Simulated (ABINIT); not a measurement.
```yaml
crystal:
  lattice:
    - [3.82878, 0.00000, 0.00000]
    - [1.91439, 3.31582, 0.00000]
    - [0.00000, 0.00000, 22.59698]
  atoms:
    - { symbol: Si, position: [0.25000, 0.25000, 0.30978] }
    - { symbol: Si, position: [0.25000, 0.25000, 0.41354] }
    - { symbol: Si, position: [0.58333, 0.58333, 0.44812] }
    - { symbol: Si, position: [0.58333, 0.58333, 0.55188] }
    - { symbol: Si, position: [0.91667, 0.91667, 0.58647] }
    - { symbol: Si, position: [0.91667, 0.91667, 0.69022] }
```

Computed with PBEsol, norm-conserving pseudopotentials (PseudoDojo nc-sr-04 PBEsol standard) (plane waves; ABINIT).

The set-up and first iterations of an ABINIT log for the (111) slab of Si (cut from a parent of space group no. 227; 6 atoms in the cell):

```
 Symmetries : space group P-3 m 1 (#164); Bravais hP (primitive hexag.)

 -outvars: echo values of preprocessed input variables --------
            acell      1.8897261329E+00  1.8897261329E+00  1.8897261329E+00 Bohr
           diemac      2.00000000E+01
             ecut      2.70000000E+01 Hartree
           enunit           1
              ixc     -116133
         kptrlatt        3    0    0      0    3    0      0    0    1
          kptrlen      2.17060194E+01
            natom           6
            nband          17
            ngfft          36      36     200
             nkpt           3
            nstep          50
             nsym          12
           ntypat           1
           occopt           3
            rprim      3.8287769149E+00  2.3020000000E-07  0.0000000000E+00
                       1.9143882580E+00  3.3158181888E+00  0.0000000000E+00
                       0.0000000000E+00  0.0000000000E+00  2.2596984000E+01
   [... lines left out ...]
             xred      2.4999999999E-01  2.5000000002E-01  3.0977600000E-01
                       2.4999999999E-01  2.5000000002E-01  4.1353500000E-01
                       5.8333333333E-01  5.8333333335E-01  4.4811900000E-01
                       5.8333333333E-01  5.8333333335E-01  5.5188100000E-01
                       9.1666666666E-01  9.1666666669E-01  5.8646500000E-01
                       9.1666666666E-01  9.1666666669E-01  6.9022400000E-01
            znucl       14.00000

== DATASET  1 ==================================================================

 Real(R)+Recip(G) space primitive vectors, cartesian coordinates (Bohr,Bohr^-1):
 R(1)=  7.2353398  0.0000004  0.0000000  G(1)=  0.1382105 -0.0797959  0.0000000
 R(2)=  3.6176695  6.2659883  0.0000000  G(2)= -0.0000000  0.1595917  0.0000000
 R(3)=  0.0000000  0.0000000 42.7021112  G(3)=  0.0000000  0.0000000  0.0234180
 Unit cell volume ucvol=  1.9359665E+03 bohr^3
 Angles (23,13,12)=  9.00000000E+01  9.00000000E+01  6.00000000E+01 degrees

 getcut: wavevector=  0.0000  0.0000  0.0000  ngfft=  36  36 200
         ecut(hartree)=     27.000   => boxcut(ratio)=   2.00232

12 -116133 2 -1 1510                          pspcod,pspxc,lmax,lloc,mmax
     nproj     2     2     2

   1.13251493E+03                                ecore*ucvol(ha*bohr**3)

_setup2: Arith. and geom. avg. npw (full set) are   12969.000   12968.891
--- !BeginCycle
solver: {iscf: 7, nstep: 50, nline: 4, wfoptalg: 0, }
tolerances: {tolvrs: 1.00E-08, }
...

     iter   Etot(hartree)      deltaE(h)  residm     vres2
 ETOT  1  -25.001214261664    -2.500E+01 1.950E-02 1.341E+04
 ETOT  2  -25.096947959314    -9.573E-02 4.892E-03 5.681E+03
 ETOT  3  -25.163987664564    -6.704E-02 1.274E-03 1.610E+03
 ETOT  4  -25.174263302675    -1.028E-02 2.267E-03 7.414E+02
 ETOT  5  -25.176969283322    -2.706E-03 2.274E-04 4.877E+02
```

Problem. Will this run converge, and how will it end?

Solution. The run ended unconverged after 50 iterations. It gives no final result for the task that was set. The log goes on:

```
   [... 41 lines left out ...]
 ETOT 47  -25.181922021988     2.239E-07 2.984E-11 1.259E-01
 ETOT 48  -25.181923108599    -1.087E-06 7.961E-11 3.290E-02
 ETOT 49  -25.181923240054    -1.315E-07 3.875E-11 1.074E-02
 ETOT 50  -25.181923131523     1.085E-07 3.046E-11 1.577E-02

 Cartesian components of stress tensor (hartree/bohr^3)
  sigma(1 1)=  4.79081469E-05  sigma(3 2)=  0.00000000E+00
  sigma(2 2)=  4.79081469E-05  sigma(3 1)=  0.00000000E+00
  sigma(3 3)=  2.19545230E-05  sigma(2 1)=  9.60245357E-15
 scprqt:  WARNING -
  nstep=   50 was not enough SCF cycles to converge;
  potential residual=  1.577E-02 exceeds tolvrs=  1.000E-08

 ----iterations are completed or convergence reached----

 reduced coordinates (array xred) for    6 atoms
       0.249999999992      0.250000000020      0.309776000001
       0.249999999992      0.250000000020      0.413534999998
       0.583333333325      0.583333333353      0.448119000000
       0.583333333325      0.583333333353      0.551881000000
       0.916666666659      0.916666666687      0.586465000002
       0.916666666659      0.916666666687      0.690223999999
 cartesian forces (eV/Angstrom) at end:
    1      0.00000000000000    -0.00000000000000     0.37602907254360
    2     -0.00000000000000     0.00000000000000    -0.27388125958223
    3     -0.00000000000000     0.00000000000000    -0.42455596266362
    4      0.00000000000000    -0.00000000000000     0.42455596266362
   [... lines left out ...]
 Fermi (or HOMO) energy (eV) =  -1.38200   Average Vxc (eV)=  -4.94461
   [... lines left out ...]
internal            : -2.51816134620272E+01
'-kT*entropy'       : -3.09669496012118E-04
total_energy        : -2.51819231315233E+01
total_energy_eV     : -6.85234976664893E+02
band_energy         : -4.88304730426868E+00
...

-Cartesian components of stress tensor (GPa)         [Pressure= -1.1550E+00 GPa]
- sigma(1 1)=  1.40950611E+00  sigma(3 2)=  0.00000000E+00
- sigma(2 2)=  1.40950611E+00  sigma(3 1)=  0.00000000E+00
- sigma(3 3)=  6.45924258E-01  sigma(2 1)=  2.82513890E-10

 Calculation completed.
```

The starting cell has typed, rounded lattice constants, without a prior relaxation at this level. The slab is cut from that crystal, and its faces are bare and unrelaxed. The cut is not the usual (111) one: each surface atom keeps one neighbour and has three dangling bonds. The run was not spin-polarised. Its lattice was rescaled by up to half a per cent.

The run was DFT, PBEsol, plane waves, norm-conserving pseudopotentials (PseudoDojo nc-sr-04 PBEsol standard). Main settings of its input:

```
setting                                   value
----------  -----------------------------------
pseudos                                [Si.upf]
ecut                                      27 Ha
ixc                                     -116133
occopt                                        3
tsmear                            0.00036749 Ha
ngkpt                                     3 3 1
nshiftk                                       1
shiftk                                    0 0 0
potentials  PseudoDojo nc-sr-04 PBEsol standard
nband                                        17
kptopt                                        1
nstep                                        50
```
